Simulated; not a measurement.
A periodic model of molten C₆₀H₁₆: The frame is taken from the liquid, at a set temperature of 3500 K (mean kinetic temperature of the stretch 3526 K), run with the CHGNet potential and a short-range wall. The volume is set by the preparation, not predicted. It is a model cell: composition and starting density were chosen by hand, and all elements were melted together. Levels lie close to the Fermi energy in this frame, and no moments were tried. The stretch lasted under a few ps.

```
C15H4
1.0
    8.36264     0.00000     0.00000
    0.00000     8.36264     0.00000
    0.00000     0.00000     8.36264
C H
60 16
Cartesian
  7.86065   4.73747   5.02249
  2.32899   7.15730   3.60567
  4.69102   6.01726   6.50342
  6.48719   0.59805   3.46563
  6.30923   6.78114   4.89381
  5.89319   6.57447   6.38742
  0.35256   0.99084   4.50114
  3.67134   2.97671   4.04124
  2.82098   4.35016   7.49173
  0.85888   0.17419   2.44683
  7.29941   5.19163   1.50534
  5.64667   3.16257   5.89709
  0.54912   4.26773   4.53595
  5.15435   7.58750   1.43292
  8.22055   7.73892   8.31015
  2.36048   7.15425   6.73900
  2.75383   2.06344   6.42026
  0.21482   1.80548   0.27097
  5.29871   0.64907   1.07175
  5.62797   1.58526   2.81869
  3.29963   6.78959   4.49221
  0.99709   5.74737   0.46766
  6.63723   5.51587   2.81314
  6.70031   5.63742   7.23215
  4.90883   2.22498   3.69343
  6.22959   8.10499   6.47683
  3.29098   1.81437   7.79198
  5.27193   6.75137   2.61399
  1.86842   4.54174   2.58328
  8.05266   0.99563   3.23110
  2.15856   1.80906   1.73192
  1.59188   6.19998   7.58219
  8.31347   0.34045   5.89577
  7.15287   3.89636   7.40557
  6.02929   3.12661   7.25925
  6.14710   1.77313   1.53517
  1.29383   0.97476   1.15077
  2.28776   1.12686   5.57296
  3.13479   2.42914   0.69083
  6.69787   2.91984   1.54746
  4.22743   4.85507   7.29473
  4.75812   6.67114   3.93428
  1.09909   7.19389   3.03534
  5.51657   2.01424   5.14435
  1.81912   4.79067   1.08111
  6.12603   0.78924   5.51396
  2.40714   2.13537   3.19840
  2.60314   3.91371   0.38612
  1.77048   1.52976   4.14995
  6.26567   8.18542   4.60411
  7.18753   3.92304   0.63466
  8.33339   3.90592   6.42656
  2.33430   3.35428   6.39302
  1.13724   3.71772   5.69583
  3.31948   6.84602   5.80211
  1.33306   0.17383   6.16725
  6.96497   5.55711   4.19714
  7.44363   8.34967   7.11559
  8.24139   6.56892   0.86884
  2.65663   3.51488   3.26847
  5.16817   0.76223   0.06632
  0.66874   2.29705   7.62854
  4.91333   4.14175   7.98251
  6.53870   6.12573   8.26912
  1.93177   5.56151   2.82609
  0.12675   3.67007   3.96990
  7.06643   3.23008   2.59561
  1.15404   5.47994   6.85807
  1.60540   7.38913   8.17394
  7.82290   8.30530   0.74307
  7.61682   1.94247   0.34277
  6.90053   0.21825   2.44588
  0.48139   6.28896   2.76671
  4.16121   1.07971   7.55114
  3.47190   3.54338   4.98107
  4.29529   7.13207   0.94948
```

The numbers are results of PBE-D3(BJ), scalar-relativistic without spin-orbit coupling (plane waves to 420 eV, PAW), not measurements. Sampling: one k-point at (1/4, 1/4, 1/4); Fermi-Dirac width 0.1 eV; no spin polarisation. One k-point is coarse where levels lie close to the Fermi energy, as here: forces can move by some tenths of an eV/Å on a denser mesh.

Problem. What static pressure (without the ions' kinetic part) does the frame have on this sampling and cutoff?

Solution. 7.24 GPa

Problem. Which atoms bear the largest forces, and how large is the r.m.s. force component?

Solution. C49 (13.54 eV/Å along [-0.33, -0.49, 0.81]), C3 (11.22 eV/Å along [-0.92, -0.36, 0.18]), C1 (10.15 eV/Å along [-0.72, 0.58, 0.37]), H66 (10.08 eV/Å along [-0.22, -0.64, -0.74]), C18 (9.89 eV/Å along [0.96, -0.17, -0.24]), C13 (9.01 eV/Å along [0.98, 0.11, -0.14]), C4 (7.78 eV/Å along [0.50, -0.16, -0.85]), C31 (7.70 eV/Å along [0.95, 0.28, -0.11]). The r.m.s. component is 3.04 eV/Å.
